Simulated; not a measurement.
**Pressure series in SiO2**

Consider SiO2 (space group P6_222, No. 180).

SiO2 has the hexagonal space group P6₂22 (No. 180), Pearson symbol hP9. Cell: a = 5.059 Å, b = 5.059 Å, c = 5.541 Å, α = 90.00°, β = 90.00°, γ = 120.00°. Si on 3c is coordinated by 4 O at 1.608 Å (tetrahedral). O on 6j is coordinated by 2 Si at 1.608 Å (bent). (Neighbours: up to the widest gap in distance over summed covalent radii, below 1.35, at either atom.)

Cell and atoms are relaxed at each pressure.

Computed with DFT with r2SCAN, PAW potentials and a 500 eV plane-wave cutoff, no spin-orbit coupling.

```json
[
 {"change": "base", "band gap": "6.30 eV", "density": "2.44 g/cm³", "gap character": "indirect, M → Γ"},
 {"change": "pressure −2 GPa", "band gap": "6.24 eV", "density": "2.40 g/cm³", "gap character": "indirect, M → Γ"},
 {"change": "pressure −1 GPa", "band gap": "6.27 eV", "density": "2.42 g/cm³", "gap character": "indirect, M → Γ"},
 {"change": "pressure 0.9 GPa", "band gap": "?", "density": "?", "gap character": "indirect, M → Γ"},
 {"change": "pressure 2.1 GPa", "band gap": "6.35 eV", "density": "2.47 g/cm³", "gap character": "indirect, M → Γ"},
 {"change": "pressure 22.5 GPa", "band gap": "6.42 eV", "density": "2.80 g/cm³", "gap character": "indirect, k = (0, 0, 1/3) in the run's primitive reciprocal basis → Γ"},
 {"change": "pressure 30 GPa", "band gap": "6.10 eV", "density": "2.95 g/cm³", "gap character": "direct at Γ"}
]
```

Problem. Complete the table.

Solution. 
- pressure 0.9 GPa, band gap: 6.32 eV
- pressure 0.9 GPa, density: 2.45 g/cm³

Load acts through the strain it causes; cell and atoms are relaxed under it. Whether these cells are dynamically stable was not tested. No other phases were tried under pressure.
